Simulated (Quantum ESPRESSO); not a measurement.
Output of a Quantum ESPRESSO run (abridged):

```
     G-vector sticks info
     --------------------
     sticks:   dense  smooth     PW     G-vecs:    dense   smooth      PW
     Sum        2671    1335    441                82891    29357    5513

     bravais-lattice index     =            7
     lattice parameter (alat)  =       7.8961  a.u.
     unit-cell volume          =     613.5814 (a.u.)^3
     number of atoms/cell      =            5
     number of atomic types    =            3
     number of electrons       =        39.00
     number of Kohn-Sham states=           24
     kinetic-energy cutoff     =      50.0000  Ry
     charge density cutoff     =     400.0000  Ry
     scf convergence threshold =      1.0E-11
     mixing beta               =       0.7000
     number of iterations used =            8  plain     mixing
     Exchange-correlation= SLA  PZ   NOGX NOGC
                           (   1   1   0   0   0   0   0)

     crystal axes: (cart. coord. in units of alat)
               a(1) = (   0.500000  -0.500000   1.246350 )
               a(2) = (   0.500000   0.500000   1.246350 )
               a(3) = (  -0.500000  -0.500000   1.246350 )

     reciprocal axes: (cart. coord. in units 2 pi/alat)
               b(1) = (  1.000000 -1.000000  0.000000 )
               b(2) = (  0.000000  1.000000  0.401172 )
               b(3) = ( -1.000000  0.000000  0.401172 )

     ./la_lda_v1.uspp.F.UPF
     Pseudo is Ultrasoft + core correction, Zval = 11.0
     Using radial grid of  995 points,  8 beta functions with:
     Q(r) pseudized with  8 coefficients,  rinner =    1.700   1.700   1.700
                                                       1.700   1.700   1.700
                                                       1.700

     ./al_lda_v1.uspp.F.UPF
     Pseudo is Ultrasoft + core correction, Zval =  3.0
     Using radial grid of  893 points,  3 beta functions with:
     Q(r) pseudized with  8 coefficients,  rinner =    0.900   0.900   0.900
                                                       0.900   0.900

     ./cu_lda_v1.2.uspp.F.UPF
     Pseudo is Ultrasoft + core correction, Zval = 19.0
     Using radial grid of  867 points,  6 beta functions with:
     Q(r) pseudized with  8 coefficients,  rinner =    1.150   1.150   1.150
                                                       1.150   1.150

     atomic species   valence    mass     pseudopotential
     La               11.00   138.90550     La( 1.00)
     Al                3.00    26.98150     Al( 1.00)
     Cu               19.00    63.54600     Cu( 1.00)

      8 Sym. Ops. (no inversion) found

   Cartesian axes

     site n.     atom                  positions (alat units)
         1        La     tau(   1) = (   0.0000000   0.0000000   2.4856949  )
         2        Al     tau(   2) = (   0.0000000   0.0000000   1.0042837  )
         3        Al     tau(   3) = (   0.0000000   0.5000000   0.6145750  )
         4        Al     tau(   4) = (  -0.5000000   0.0000000   0.6145750  )
         5        Cu     tau(   5) = (   0.0000000   0.0000000   1.5724446  )

     number of k points=    59  Fermi-Dirac smearing, width (Ry)=  0.0073
                       cart. coord. in units 2pi/alat
        k(    1) = (   0.0000000   0.0000000   0.0000000), wk =   0.0039062
        k(    2) = (  -0.1250000   0.0000000   0.0501464), wk =   0.0312500
        k(    3) = (  -0.2500000   0.0000000   0.1002929), wk =   0.0312500
   [... 56 lines left out ...]

     Dense  grid:    82891 G-vectors     FFT dimensions: (  75,  75,  75)

     Smooth grid:    29357 G-vectors     FFT dimensions: (  54,  54,  54)

     Initial potential from superposition of free atoms

     starting charge      37.9648, renormalised to      39.0000

     negative rho (up, down):  8.550E-02 0.000E+00

     Self-consistent Calculation

     iteration #  1     ecut=    50.00 Ry     beta= 0.70
     Davidson diagonalization with overlap
     ethr =  1.00E-02,  avg # of iterations =  2.3

     Threshold (ethr) on eigenvalues was too large:
     Diagonalizing with lowered threshold

     Davidson diagonalization with overlap
     ethr =  7.07E-04,  avg # of iterations =  3.7

     negative rho (up, down):  7.304E-02 0.000E+00

     total energy              =    -525.64856498 Ry
     estimated scf accuracy    <       0.48905019 Ry

     iteration #  2     ecut=    50.00 Ry     beta= 0.70
     Davidson diagonalization with overlap
     ethr =  1.25E-03,  avg # of iterations =  3.9

     negative rho (up, down):  7.097E-02 0.000E+00

     total energy              =    -525.62748136 Ry
     estimated scf accuracy    <       1.19018595 Ry

     iteration #  3     ecut=    50.00 Ry     beta= 0.70
     Davidson diagonalization with overlap
     ethr =  1.25E-03,  avg # of iterations =  4.0

     negative rho (up, down):  6.658E-02 0.000E+00

     total energy              =    -525.80236944 Ry
     estimated scf accuracy    <       0.40439056 Ry

   [... 12 blocks of this kind left out ...]

     iteration # 16     ecut=    50.00 Ry     beta= 0.70
     Davidson diagonalization with overlap
     ethr =  2.10E-13,  avg # of iterations =  1.0

     negative rho (up, down):  6.382E-02 0.000E+00

     total energy              =    -525.87445196 Ry
     estimated scf accuracy    <          3.4E-11 Ry

     iteration # 17     ecut=    50.00 Ry     beta= 0.70
     Davidson diagonalization with overlap
     ethr =  1.00E-13,  avg # of iterations =  2.0

     negative rho (up, down):  6.382E-02 0.000E+00

     End of self-consistent calculation

          k = 0.0000 0.0000 0.0000 (  3647 PWs)   bands (ev):

  -102.0882 -59.9342 -59.8962 -59.8962 -21.7052  -5.5654  -5.2806  -5.2806
     1.1797   5.9829   6.2172   6.5074   6.5074   6.8673   7.0276   7.5237
     8.8903   8.8903   9.4017  11.2250  11.9418  11.9418  12.4290  13.0450

          k =-0.1250 0.0000 0.0501 (  3649 PWs)   bands (ev):

  -102.0882 -59.9342 -59.8962 -59.8962 -21.7020  -5.5610  -5.3468  -5.2747
     1.3656   5.8752   6.1335   6.4381   6.5066   6.8636   6.9843   7.5786
     8.6016   9.0213   9.7297  11.2774  11.4537  12.0168  12.4175  13.0337

   [... 57 blocks of this kind left out ...]

     the Fermi energy is    10.4435 ev

!    total energy              =    -525.87445196 Ry
     estimated scf accuracy    <          6.8E-12 Ry
     smearing contrib. (-TS)   =      -0.00320009 Ry
     internal energy E=F+TS    =    -525.87125187 Ry

     The total energy is F=E-TS. E is the sum of the following terms:
     one-electron contribution =    -425.67773458 Ry
     hartree contribution      =     230.00828310 Ry
     xc contribution           =     -99.96362585 Ry
     ewald contribution        =    -230.23817454 Ry

     convergence has been achieved in  17 iterations

     negative rho (up, down):  6.382E-02 0.000E+00

     Forces acting on atoms (cartesian axes, Ry/au):

     atom    1 type  1   force =     0.00000000    0.00000000    0.00082887
     atom    2 type  2   force =     0.00000000    0.00000000    0.00585010
     atom    3 type  2   force =     0.00000000   -0.00000000   -0.00210142
     atom    4 type  2   force =     0.00000000    0.00000000   -0.00210142
     atom    5 type  3   force =     0.00000000    0.00000000   -0.00247614

     Total force =     0.007062     Total SCF correction =     0.000004

     negative rho (up, down):  6.382E-02 0.000E+00
          total   stress  (Ry/bohr**3)                   (kbar)     P=       24.40
   0.00017567  -0.00000000   0.00000000           25.84       -0.00        0.00
  -0.00000000   0.00017567  -0.00000000           -0.00       25.84       -0.00
   0.00000000  -0.00000000   0.00014630            0.00       -0.00       21.52

   JOB DONE.
```

Problem. Reconstruct the input of this run.

Solution. Other spellings and defaults could give the same log, and not every line can be read from it. The input that was run (DFT, LDA (PZ), plane waves, GBRV 1.5 ultrasoft (LDA) pseudopotentials):

```fortran
&CONTROL
   calculation = 'scf'
   prefix = 'run'
   outdir = './tmp/'
   pseudo_dir = './'
   tprnfor = .true.
   tstress = .true.
/
&SYSTEM
   ibrav = 7
   celldm(1) = 7.8960656542
   celldm(3) = 2.492699390056
   nat = 5
   ntyp = 3
   ecutwfc = 50
   ecutrho = 400
   occupations = 'smearing'
   smearing = 'fermi-dirac'
   degauss = 0.0073499
/
&ELECTRONS
   conv_thr = 1.0e-11
   mixing_beta = 0.7
/
ATOMIC_SPECIES
La   138.9055  la_lda_v1.uspp.F.UPF
Al    26.9815  al_lda_v1.uspp.F.UPF
Cu    63.5460  cu_lda_v1.2.uspp.F.UPF
ATOMIC_POSITIONS {alat}
La    0.0000000000    0.0000000000    2.4856949048
Al    0.0000000000    0.0000000000    1.0042836573
Al    0.0000000000    0.5000000000    0.6145750346
Al   -0.5000000000    0.0000000000    0.6145750346
Cu    0.0000000000    0.0000000000    1.5724446292
K_POINTS {automatic}
8 8 8  0 0 0
```

The starting cell comes from a database of computed structures (which also holds hypothetical and non-ambient phases and stackings), without a prior relaxation at this level. Its lattice was rescaled by a random factor within 2.5 % of one. Spin polarisation is off.
